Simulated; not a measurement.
Energy of a hypothetical layered InP crystal (space group No. 194) less that of zinc-blende InP, by level of theory

No measured value is used here.

```tsv
level (code)	value (meV/atom)
PBE	266
PBEsol	282
PBE-D3(BJ)	294
```

Each level is taken at its own relaxed cell. The program's density-functional and Hartree–Fock values are scalar-relativistic unless marked +SOC, with PAW data made under PBE.

The program is a code for electronic structure.
